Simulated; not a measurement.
# Response to strain in BN

The parent structure is BN in the wurtzite structure (space group P6_3mc, No. 186; a = 2.541 Å, c = 4.203 Å).

Strains are applied to the cell and any free atomic positions relax.

Calculations: Kohn–Sham DFT with the PBEsol functional, run with PAW and 420 eV plane waves, spin-orbit coupling left out.

Notes on the quantities. pressure: mean of the normal stresses, compression positive.

| change | smallest direct gap | band gap | pressure |
|---|---|---|---|
| base | 8.21 eV | 4.96 eV | 0.00 GPa |
| isotropic strain −3.00 % | 8.63 eV | 4.75 eV | 41.60 GPa |
| isotropic strain −2.40 % | 8.55 eV | 4.79 eV | 32.08 GPa |
| isotropic strain −1.80 % | 8.47 eV | 4.84 eV | 23.20 GPa |
| isotropic strain −1.20 % | 8.38 eV | 4.88 eV | 14.91 GPa |
| isotropic strain −0.60 % | [?] | [?] | [?] |

Question: Complete the table.

Answer: 
- isotropic strain −0.60 %, smallest direct gap: 8.30 eV
- isotropic strain −0.60 %, band gap: 4.92 eV
- isotropic strain −0.60 %, pressure: 7.19 GPa

No phonon test of stability was made.
